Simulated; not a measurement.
# What biaxial strain +4.23 %, plane normal [001], relaxed out of plane does to CdSe

The parent structure is CdSe in the zinc blende structure (space group F-43m, No. 216; a = 6.0820 Å). Axes: x, y, z lie along the cube axes.

Now apply this change: tensile biaxial strain of 4.23 % in the plane normal to [001], as in epitaxy on a mismatched substrate; the out-of-plane cell vector and the atoms relax.

The values are results of PBEsol, PAW, 420 eV (no spin-orbit coupling), earlier PAW set, not measurements. k-mesh 9×9×9 (Γ-centred); smearing 0.05 eV (Fermi–Dirac).

- Volume per atom = 28.58 Å³ (base 28.12 Å³)
- Space group = I-4m2 (No. 119) (base F-43m (No. 216))
- Energy relative to the base (free energy F) = +12 meV/atom
- Pressure (mean of the normal stresses, compression positive) = -1.08 GPa (base 0.00 GPa)
- Band gap = 0.25 eV (base 0.48 eV)
- Gap character = direct at Γ (base direct at Γ)
- Valence-band top at Γ (three highest levels, from the VBM) = 0.00, -0.28, -0.28 eV (base 0.00, 0.00, 0.00 eV)
- Out-of-plane strain = -6.44 %
- Ratio −ε⊥/ε∥ = 1.52

No phonon test of stability was made. The zero or small gap of CdSe under biaxial strain +4.23 %, plane normal [001], relaxed out of plane can change with the level of theory. Labels are those of the standard path for the cell's own space group.
